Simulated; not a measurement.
Adsorption energy and surface dipole of F on the 1x1 (0001) surface of TiB2 (cut with top plane Ti), one in a 2x2 cell, started at the site 'over B at depth 1.5 Å', worked from the runs' numbers; total energies count from the potentials' own zero.

The numbers are results of r2SCAN, at the PBE geometry (plane waves to 500 eV, PAW), not measurements.

Set-up: 41 atoms, 9.6 Å thick at the start under the adsorbate (thin: gaps and levels are the slab's own); mesh 5x5x1; 0.1 eV smearing; dipole correction on; single point; on the structure that PBE left under its start's symmetry; no spin, no spin-orbit, no U, no dispersion correction. At the end it is bonded to 3 Ti. In PBE it is, or lies within 0.03 eV of, the lowest of the starts that converged; the order may differ at this level.

```tsv
quantity	value
slab with the adsorbate	-44670.823 eV
clean slab, same cell and mesh	-43858.168 eV
reference, ½ F2(g)	-806.853 eV
area of the cell	31.85 Å²
change of the step from the bottom to the top vacuum level	-0.354 eV
```

Q: What is the adsorption energy against this reference?

A: E(slab + adsorbate) − E(slab) − E(reference) = -5.80 eV, so in this state the adsorbate is more stable than in the reference, at a coverage of 3.14 a nm².

Q: What dipole does adsorption add to the slab along the outward normal (Helmholtz relation, ε₀ = 0.005526 e/(V·Å))?

A: p = −ε₀·A·ΔV = 0.062 e·Å = 0.30 D; its positive end points to the vacuum, which lowers the vacuum level.
